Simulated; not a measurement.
Al4C3 (R-3m, No. 166) was calculated with HSE06 (plane waves, PAW).

Run with plane-wave cutoff 500 eV, 8×8×8 k mesh, gaussian smearing 0.02 eV, scalar-relativistic PAW data made under PBE.

Cell (relaxed with r²SCAN):

```xyz
7
Lattice="1.6686 0.9633 8.3160 -1.6686 0.9633 8.3160 0.0000 -1.9267 8.3160" Properties=species:S:1:pos:R:3 pbc="T T T"
Al     0.0000     0.0000    21.7015
Al     0.0000     0.0000     3.2464
Al     0.0000     0.0000    17.6262
Al     0.0000     0.0000     7.3217
C      0.0000     0.0000    19.5405
C      0.0000     0.0000     5.4075
C      0.0000     0.0000     0.0000
```

Give the computed band gap.


- band gap = 2.16 eV (on the SCF k mesh)

Note: cell and atoms aren't relaxed at this level (largest force component 0.02 eV/Å, pressure -0.6 GPa).
